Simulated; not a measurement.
A periodic model of amorphous Ge20S40Sb4: The frame is taken from the quench, at a set temperature of 300 K (mean kinetic temperature of the stretch 292 K), run with the CHGNet potential and a short-range wall. The volume is set by the preparation, not predicted. It is a model cell: composition and starting density were chosen by hand, and all elements were melted together. Levels lie close to the Fermi energy in this frame, and no moments were tried. The stretch lasted under a few ps.

```
Ge5S10Sb
1.0
   12.10952     0.00000     0.00000
    0.00000    12.10952     0.00000
    0.00000     0.00000    12.10952
Ge S Sb
20 40 4
Direct
  0.96329   0.05973   0.25265
  0.07226   0.32299   0.80878
  0.23109   0.26457   0.64782
  0.58083   0.32098   0.01405
  0.86605   0.71996   0.63407
  0.37724   0.43751   0.46407
  0.44378   0.69392   0.97949
  0.73787   0.73549   0.97714
  0.88901   0.38586   0.30495
  0.39823   0.12946   0.48482
  0.89634   0.93130   0.46482
  0.39574   0.89300   0.64225
  0.45786   0.70097   0.43562
  0.09580   0.86344   0.67512
  0.52364   0.12400   0.78029
  0.91361   0.68324   0.22591
  0.08601   0.20248   0.10320
  0.33963   0.24566   0.24275
  0.05203   0.71755   0.91784
  0.53320   0.81409   0.17651
  0.39999   0.86836   0.05839
  0.42442   0.26126   0.64639
  0.07762   0.74165   0.12091
  0.84150   0.33308   0.10881
  0.10616   0.35919   0.00647
  0.15475   0.15798   0.77121
  0.41248   0.35083   0.08431
  0.23133   0.92177   0.56448
  0.68869   0.11932   0.70435
  0.79328   0.56185   0.67588
  0.48557   0.22181   0.35703
  0.80952   0.77048   0.46933
  0.67967   0.88128   0.07555
  0.41824   0.96610   0.79784
  0.04458   0.69901   0.59325
  0.58835   0.69286   0.86334
  0.96567   0.99738   0.62736
  0.45079   0.70861   0.62156
  0.03331   0.24230   0.28116
  0.28585   0.41156   0.29962
  0.14992   0.43925   0.68614
  0.55279   0.84162   0.35611
  0.52566   0.52324   0.39968
  0.24802   0.11886   0.12930
  0.64660   0.40207   0.86802
  0.68794   0.31217   0.18228
  0.16776   0.85142   0.84340
  0.22213   0.16440   0.48956
  0.01028   0.52714   0.28961
  0.94112   0.08058   0.07356
  0.90563   0.29318   0.73764
  0.27746   0.72510   0.38534
  0.79462   0.05208   0.34377
  0.88508   0.78795   0.87070
  0.50999   0.00543   0.53861
  0.78426   0.61119   0.10978
  0.04589   0.91883   0.34294
  0.29037   0.60455   0.94044
  0.57059   0.14633   0.96030
  0.48768   0.62892   0.15865
  0.82658   0.48182   0.86167
  0.81082   0.15716   0.85536
  0.26472   0.64284   0.19620
  0.31705   0.40522   0.91146
```

All values below come from PBE-D3(BJ), scalar-relativistic without spin-orbit coupling (plane waves to 420 eV, PAW). Sampling: one k-point at (1/4, 1/4, 1/4); Fermi-Dirac width 0.05 eV; no spin polarisation. One k-point is coarse where levels lie close to the Fermi energy, as here: forces can move by some tenths of an eV/Å on a denser mesh.

Question: What static pressure (without the ions' kinetic part) does the frame have on this sampling and cutoff?

Answer: 0.59 GPa

Question: What forces act on the atoms?

Answer: 
```tsv
atom	Fx	Fy	Fz
Ge1	-1.05	-0.02	1.43
Ge2	0.09	-0.24	0.92
Ge3	1.22	0.52	-0.74
Ge4	0.78	-0.43	1.69
Ge5	0.37	0.69	1.34
Ge6	-0.87	-0.35	0.75
Ge7	0.75	0.76	0.60
Ge8	0.10	-0.14	0.41
Ge9	-0.32	-0.11	-0.43
Ge10	0.04	1.47	0.95
Ge11	0.36	0.78	-1.13
Ge12	-0.21	-0.99	-1.45
Ge13	-0.47	-0.84	-0.30
Ge14	0.05	-0.51	-0.44
Ge15	-0.66	0.38	-0.55
Ge16	0.77	0.72	0.54
Ge17	-0.27	-0.05	0.06
Ge18	-0.61	0.39	-0.62
Ge19	0.84	-1.93	0.75
Ge20	0.31	-0.39	-0.56
S21	-0.47	-0.32	0.16
S22	-0.05	0.10	0.50
S23	0.01	0.41	-0.23
S24	-0.07	0.56	0.04
S25	-0.53	0.08	-0.45
S26	-0.01	-0.18	0.82
S27	0.14	0.68	0.19
S28	0.38	-0.14	-0.05
S29	0.89	-0.36	-0.95
S30	-0.89	-1.26	-0.02
S31	1.26	-0.49	0.17
S32	-1.01	0.07	-1.10
S33	0.04	0.39	0.56
S34	0.02	0.23	2.14
S35	0.94	0.49	0.57
S36	0.40	-0.11	0.23
S37	-0.30	-0.32	0.17
S38	0.17	0.95	-0.01
S39	0.58	-0.64	0.59
S40	-1.28	0.82	-0.21
S41	0.48	-0.41	-0.30
S42	0.27	0.07	-0.26
S43	0.80	1.42	-0.04
S44	-0.37	-0.66	-0.14
S45	-0.55	0.24	-1.06
S46	-0.85	-0.03	-1.52
S47	-0.16	0.75	-0.19
S48	-1.01	0.01	-1.03
S49	0.19	-0.04	-0.01
S50	0.68	-0.67	-0.33
S51	-0.74	0.22	0.00
S52	0.25	-0.22	-0.40
S53	1.11	-0.57	0.61
S54	-1.72	0.96	-0.14
S55	0.40	-0.89	0.17
S56	-0.63	-0.67	-1.42
S57	-0.30	0.43	-0.01
S58	-0.58	-0.48	-0.52
S59	-0.28	-1.01	0.63
S60	0.77	0.02	-0.60
Sb61	1.04	0.98	0.42
Sb62	-0.15	-0.25	0.27
Sb63	-0.70	-0.32	0.24
Sb64	0.60	0.41	-0.72
```
(forces in eV/Å)
